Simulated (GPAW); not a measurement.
**Quick settings and what they miss: Ge₂Sb₂Te₅ (P-3m1, 9 atoms in the cell)**

Self-consistent single point.

```
CELL_PARAMETERS angstrom
      4.23967     0.00000     0.00000
     -2.11983     3.67166     0.00000
      0.00000     0.00000    17.89291
ATOMIC_POSITIONS crystal
  Ge 0.00000 0.00000 0.33225
  Ge 0.00000 0.00000 0.66775
  Sb 0.33333 0.66667 0.11266
  Sb 0.66667 0.33333 0.88734
  Te 0.00000 0.00000 0.00000
  Te 0.33333 0.66667 0.79011
  Te 0.66667 0.33333 0.20989
  Te 0.33333 0.66667 0.41104
  Te 0.66667 0.33333 0.58896
```

Method of the run: PBE, GPAW PAW datasets PBE (gpaw-data 1.0.1) (plane waves; GPAW).

Base settings: mode = pw; ecut = 550 eV; xc = PBE; kpts = 6 6 2; mesh shift (steps) = 0 0 0; occupations.name = marzari-vanderbilt; occupations.width = 0.1 eV; nbands = -15; symmetry.symmorphic = false; symmetry.tolerance = 0.0005; maxiter = 100.

Tight run (finer mesh or higher cutoff; not a proven limit): ecut: 550 eV → 770 eV; kpts: 6 6 2 → 9 9 3; convergence.energy: default → 1e-11 eV/electron; convergence.density: default → 2e-07 e/electron; convergence.eigenstates: default → 1e-15. It gave Fermi level (on the code's own zero) 6.14 eV; pressure 0.57 GPa; largest force (vector length) 0.073 eV/Å.

Quick runs, as changes from the base:
- A: the base itself
- B: ecut: 550 eV → 275 eV; kpts: 6 6 2 → 2 2 2; kpts_shift: 0 0 0 → 0.5 0.5 0.5; occupations.name: marzari-vanderbilt → methfessel-paxton; occupations.width: 0.1 eV → 0.136 eV; occupations.order: default → 1
- C: ecut: 550 eV → 330 eV; kpts: 6 6 2 → 3 3 3; occupations.name: marzari-vanderbilt → methfessel-paxton; occupations.width: 0.1 eV → 0.136 eV; occupations.order: default → 1
- D: kpts: 6 6 2 → 4 4 4; occupations.name: marzari-vanderbilt → fermi-dirac; occupations.width: 0.1 eV → 0.2 eV
- E: ecut: 550 eV → 330 eV; kpts: 6 6 2 → 6 6 6

Energies are extrapolated to zero smearing width, which holds to low order in the width alone.

Dashes: pressure of B, C, E, not trusted under the cutoff at which GPAW's stress was checked; time of B, under 30 s.

The count of work is k-points × plane waves × bands × iterations; it is no time. Core times come from one kind of shared machine and are given to one figure; runs under 30 s give none.

The starting cell comes from a database of computed structures (which also holds hypothetical and non-ambient phases and stackings), without a prior relaxation at this level. Its lattice was rescaled by a random factor within 2.5 % of one. The run gives no clean gap (levels at the Fermi energy touch, overlap or are partly filled at this smearing), which alone does not show that the compound is a metal.

| run | energy less tight (meV/atom) | pressure less tight (GPa) | largest miss in a force vector (eV/Å) | count of work / tight | core time / tight (rough) |
|---|---|---|---|---|---|
| A | -0.7 | -0.07 | 0.050 | 0.10 | 0.1 |
| B | 113.1 | – | 0.149 | 0.0074 | – |
| C | 115.1 | – | 0.346 | 0.023 | 0.03 |
| D | -5.3 | -0.17 | 0.177 | 0.11 | 0.1 |
| E | 108.9 | – | 0.044 | 0.11 | 0.1 |

Among the runs at the tight run's level, the energy misses run from 0.7 to 115.1 meV/atom.

Left out of this page: 1 run of the series outside the window shown, repeating another row's setting, or not comparable.
